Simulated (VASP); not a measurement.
# Mg2Si: shear stress against shear

Mg2Si (antifluorite, Fm-3m, 20.348 Å³/atom and stress up to 0.01 GPa in the relaxed cell, cube axes along x, y and z) under an engineering shear γ in the xy plane. LDA in VASP (plane waves, PAW), 480 eV, 8×8×8 Γ-centred mesh, Gaussian smearing 0.05 eV; ions are relaxed, or left where forces stay under 0.02 eV/Å, within the symmetry of each cell. Stress is positive for a compressed cell.

Here s stands for strain and y for shear stress.

```csv
strain (%),shear stress (GPa)
0.00,0.00
0.50,-0.25
1.00,-0.49
1.50,-0.72
3.00,?
```

Q: Using a straight line, estimate the missing y at s = 3.00 from the other rows, showing the fit.

A: Means: s 0.75000, y -0.365. About the means, the sum of products is -0.60000 and the sum of squares of s is 1.2500; the slope is their ratio. Least squares gives y = -0.005 - 0.4800·s. Residuals (row less fit): 0.005, -0.005, -0.005, 0.005; standard error 0.007 (degrees of freedom: 2). The slope gives the elastic constant C44 = 48.0 ± 0.6 GPa (± standard error of the fit, which holds the terms cut off). At the withheld row, y = -0.005 - 0.4800 × 3.0 = -1.445 GPa. The calculation gives -1.42 GPa, 0.025 GPa above the prediction (1.8 % of the range of y in the table). The row lies outside the fitted rows, so this is an extrapolation. From the scatter of the fitted rows alone, a prediction at this place has a standard error of 0.016 GPa, so the miss is 1.6 times that.

A polynomial of degree 3 through the 6 other runs of the series gives -1.41 there, so most of the miss is curvature that the fit leaves out. This level leaves no gap over 0.05 eV at strain 1.50, 3.00 %. Rows are the converged runs of the series near zero and its far end, less any whose ions stayed unrelaxed beside relaxed ones; series whose fitted rows scatter by over a few per cent of the range, as at a crossing or softening among them, aren't shown in this form. Most that stay on the fit to the last digits aren't either.
